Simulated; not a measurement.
## ZnSiP2: band gap against strain

ZnSiP2 (chalcopyrite, I-42d, 18.707 Å³/atom at rest, c along z) under an equal strain ε along all three axes. PBEsol in a plane-wave DFT program (PAW, default set), 420 eV, 9×9×9 Γ-centred mesh, Fermi-Dirac smearing 0.05 eV; ions are relaxed within the symmetry of each cell. Gaps are the smallest over the k-mesh and a band path, without spin-orbit coupling; in all rows the valence edge lies at Γ and the conduction edge at Γ.

Here s stands for strain and Eg for gap.

```csv
strain (%),gap (eV)
0.00,1.161
0.75,1.214
1.50,1.266
2.25,1.315
3.00,?
```

Question: Fit Eg against s with a straight line, and predict the withheld value at s = 3.00.

Answer: Means: s 1.1250, Eg 1.2390. About the means, the sum of products is 0.19275 and the sum of squares of s is 2.8125; the slope is their ratio. Least squares gives Eg = 1.1619 + 0.06853·s. Residuals (row less fit): -0.0009, 0.0007, 0.0013, -0.0011; standard error 0.0014 (degrees of freedom: 2). Over these rows the gap moves by 6.9 ± 0.09 eV per unit strain, or 2.3 eV per unit of ln V. At the withheld row, Eg = 1.1619 + 0.06853 × 3.00 = 1.3675 eV. The calculation gives 1.363 eV, 0.0045 eV below the prediction (2.2 % of the range of Eg over all five rows, the withheld one included). The row lies outside the fitted rows, so this is an extrapolation. From the scatter of the fitted rows alone, a prediction at this place has a standard error of 0.0023 eV, so the miss is 2.0 times that.

One order more, fitted to all 5 runs of the series, follows each within 0.001, so the miss is the next term of a smooth law. Rows are the converged runs of the series near zero and its far end; series whose fitted rows scatter by over a few per cent of the range, as at a crossing or softening among them, aren't shown in this form. Most that stay on the fit to the last digits aren't either.
